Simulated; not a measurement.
# A computed series for ZnCo3C: pressure series

Take ZnCo3C in the anti-perovskite structure (space group Pm-3m, No. 221; a = 3.6838 Å; ferromagnetic; a cell from a computed database, its experimental status unchecked) as the base.

Cell and atoms are relaxed at each pressure.

Level of theory: PBEsol, scalar-relativistic without spin-orbit coupling.

Two rows of this table had their results exchanged by mistake.

| pressure | volume per atom (Å³) | shortest distance (Å) | band gap |
|---|---|---|---|
| pressure −2 GPa | 10.08 | 1.847 | zero |
| pressure −1 GPa | 9.88 | 1.835 | zero |
| pressure 0.3 GPa | 9.99 | 1.841 | zero |
| pressure 0.7 GPa | 9.97 | 1.840 | zero |
| pressure 1.5 GPa | 9.94 | 1.838 | zero |
| pressure 3 GPa | 10.04 | 1.844 | zero |
| pressure 5 GPa | 9.81 | 1.830 | zero |
| pressure 7.5 GPa | 9.72 | 1.825 | zero |
| pressure 10 GPa | 9.63 | 1.819 | zero |

Which two?

The rows for pressure −1 GPa and pressure 3 GPa: the volume has to fall steadily with pressure, so 10.04 Å³ belongs to pressure −1 GPa and 9.88 Å³ to pressure 3 GPa.

The magnetic state is the one reached from the starting moments; the real material's order can differ, and small cells can't hold many antiferromagnetic ones. Load acts through the strain it causes; cell and atoms are relaxed under it. No phonon test of stability was made. Competing high-pressure phases were not computed.
